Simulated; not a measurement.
Take a 14-atom supercell of LaB6 (space group Pm-3m, No. 221; a = 4.153 Å) at its relaxed geometry as the base.

The values are results of r2SCAN, PAW, 500 eV (scalar-relativistic without spin-orbit coupling), not measurements.

For the base:

| Property | Value |
|---|---|
| Mean distance from the defect site to its nearest host atoms | 3.14 bohr |

Now apply this change: a neutral Be on a B site (arrangement B), atoms relaxed at fixed cell, starting from a slightly rattled geometry.

Predict the new largest displacement of a host atom from its site in the perfect cell and mean distance from the defect site to its nearest host atoms.

The largest displacement of a host atom from its site in the perfect cell comes out as 0.08 Å; the mean distance from the defect site to its nearest host atoms rises by 0.08 bohr to 3.22 bohr.

In so small a cell the defect repeats every few ångströms: this is an ordered compound, not a dilute defect. The final runs are not spin-polarised. An odd electron count without spin: La2BeB11 and LaB6. The defect cell is not spin-polarised.
